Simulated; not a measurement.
By hand: formation energy of KC24 (P6/mmm) from the elements

This concerns the formation energy of KC24 (P6/mmm) from the elements. Reaction: K (bcc) + 24 C (graphite) → KC24 (P6/mmm). The sign is products less reactants. The value is per atom of the solid.

KC24 (P6/mmm), 25 atoms in the cell; this is a hypothetical stage-1 structure built by hand, with potassium in every gap between the carbon layers. The known KC24 is a stage-2 compound, with potassium in every second gap. Conventional cell: a = b = 8.5667 Å, c = 5.3490 Å, α = β = 90.00°, γ = 120.00°.

The program with PAW potentials; structures come from PBE+D3(BJ) relaxations, nuclei static, no net charge. The program runs with its default PAW set. Other levels take these structures. The lattices are those relaxed with PBE+D3(BJ), so at other levels the solids can be strained. Larger cells are relaxed from a start prepared with the learned potential CHGNet, on a coarser mesh till forces fall under 0.03 eV/Å, which some starts already meet. A dispersion term (D3(BJ), or D4 for r2SCAN) was computed beside these levels and is taken off wherever the name lacks it.

Total energies of the cells in eV, at zero smearing width. They compare only within one column; the weights balance every element.

| cell | atoms | weight | PBE |
|---|---|---|---|
| KC24 (P6/mmm) | 25 | +1 | -7561.05631 |
| K (bcc) | 1 | −1 | -1537.78074 |
| C (graphite) | 4 | −6 | -1003.71719 |

PBE: (-7561.05631) − (-1537.78074) − 6 × (-1003.71719) = -0.972 eV; dividing by 25 atoms gives -0.04 eV/atom.

What follows from the PBE value: A formula unit of KC24 has 25 atoms, so it forms with -0.0389 × 25 = -0.972 eV, or -93.8 kJ/mol at 96.485 kJ/mol per eV. This is no proof that the compound is stable: PBE without a dispersion term leaves out most of the binding between graphite's layers, which intercalation has to overcome, so it makes the compound look too stable against the elements.
